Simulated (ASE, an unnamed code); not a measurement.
One thermal frame of CoSi2, cell Co32Si64, held well above this temperature first, below the measured melting point of 1599 K (tabulated, unchecked) (supercooled) [in the CHGNet run: it was liquid; mean temperature 1440 K (target 1440 K); density 4.52 g/cm³, volume +10 % from the start crystal's], 1440 K, computed in the unnamed code (plane waves, PAW) at several levels on the same positions and k-sampling (one point, (1/4, 1/4, 1/4)); no spin polarisation or spin-orbit coupling.

Warnings of the PBEsol run: pseudo functional mismatch. Warnings of the LDA run: pseudo functional mismatch. 

The frame comes from MD with CHGNet (ASE). The base level is PBE (cutoff 420 eV), whose static pressure on this k-sampling is 0.8 GPa. On the run's last frame a denser k-mesh moved the forces by 0.036 eV/Å rms, the static pressure by 0.00 GPa and the free energy by 1 meV/atom, which is about how far such values are converged. That check is the base level's. Differences between levels on one k-sampling err less than the absolute values. Cutoffs of the other levels: 500 eV for r2SCAN, the files' default (420 eV for most) otherwise. Volume per atom 14.08 Å³.

| level | static pressure less the base's (GPa) | rms force change from the base (eV/Å) | cost |
|---|---|---|---|
| PBE | 0 | 0 | (base) |
| r2SCAN | -3.5 | 0.10 | about 11 core-minutes (a rough figure) |
| PBEsol | -4.3 | 0.07 | roughly 2.0 core-minutes |
| LDA | -7.4 | 0.15 | around 2.0 core-minutes (rough) |

The unnamed code is a program for electronic structure.
